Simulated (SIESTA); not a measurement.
# Sensitivity of a calculation on LuInCo4 (F-43m, 6 atoms in the cell) to its settings

```
CELL_PARAMETERS angstrom
      0.00000     3.50685     3.50685
      3.50685     0.00000     3.50685
      3.50685     3.50685     0.00000
ATOMIC_POSITIONS crystal
  Lu 0.75000 0.75000 0.75000
  In 0.00000 0.00000 0.00000
  Co 0.37476 0.87572 0.37476
  Co 0.37476 0.37476 0.37476
  Co 0.87572 0.37476 0.37476
  Co 0.37476 0.37476 0.87572
```
Moments meant for the start (each program seeds them in its own way; μB, in the order of the atoms Lu In Co Co Co Co): 0.0 0.0 3.0 3.0 3.0 3.0.

Base run A: GGA PBEsol, numerical atomic orbitals TZP, PseudoDojo PBEsol standard norm-conserving potentials (rewritten from UPF to PSML) run with SIESTA, self-consistent single point.

Its settings: XC.functional = GGA; XC.authors = PBEsol; potentials = PseudoDojo PBEsol standard; PAO.BasisSize = TZP; PAO.EnergyShift = 0.01 Ry; MeshCutoff = 300 Ry; kgrid.MonkhorstPack = 5 5 5; OccupationFunction = MP; OccupationMPOrder = 0; ElectronicTemperature = 1578.21 K; Spin = polarized; DM.InitSpin = [1 +0.00, 2 +0.00, 3 +3.00, 4 +3.00, 5 +3.00, 6 +3.00]; MaxSCFIterations = 150; SCF.Mixer.Method = Pulay; SCF.Mixer.Weight = 0.1; SCF.Mixer.History = 8; SCF.DM.Tolerance = 1.0E-05.

The starting cell comes from a database of computed structures (which also holds hypothetical and non-ambient phases and stackings), without a prior relaxation at this level. The magnetic order is the one reached from the typed start; others were not searched systematically. Values carry the incompleteness of an atom-centred basis. In the base run, with a pressure of about -11 GPa the cell is away from its equilibrium volume at this level.

ΔF is the free energy per atom less that of run A. A dash stands where there is no value to compare (another energy zero or no entropy term, no result, no spin, no clean gap, or a mesh too coarse for one). 

Runs:
- B: lattice scaled by 1.015
- C: SCF.DM.Tolerance: 1.0E-05 → default; SCF.DM.Converge: default → false; SCF.H.Converge: default → false; SCF.FreeE.Converge: default → true; SCF.FreeE.Tolerance: default → 1.0E-10 eV
- D: MaxSCFIterations: 150 → 300; SCF.Mixer.History: 8 → 1
- E: MaxSCFIterations: 150 → 300; SCF.Mixer.Weight: 0.1 → 0.05
- F: Charge.Hirshfeld: default → end; Charge.Voronoi: default → end

```
run  ΔF (meV/atom)  pressure (GPa)  largest force (eV/Å)  size of the net moment (μB/atom)
---  -------------  --------------  --------------------  --------------------------------
A             0.00          -10.79                 0.022                              0.76
B             53.3          -15.53                 0.004                              0.80
C             0.00          -10.79                 0.022                              0.76
D             0.00          -10.78                 0.022                              0.76
E             0.00          -10.79                 0.022                              0.76
F                –          -10.79                 0.022                              0.76
```

Run B against A: The free energy rises by 53.3 meV/atom, the pressure goes from -10.79 to -15.53 GPa, the largest force goes from 0.022 to 0.004 eV/Å and the size of the net moment goes from 0.76 to 0.80 μB/atom.

Run E against A: The free energy hardly moves (within 1 meV/atom), the pressure stays at -10.79 GPa, the largest force stays at 0.022 eV/Å and the size of the net moment stays at 0.76 μB/atom.

Run C against A: The free energy is nearly the same (within 1 meV/atom), the pressure stays at -10.79 GPa, the largest force stays at 0.022 eV/Å and the size of the net moment stays at 0.76 μB/atom.
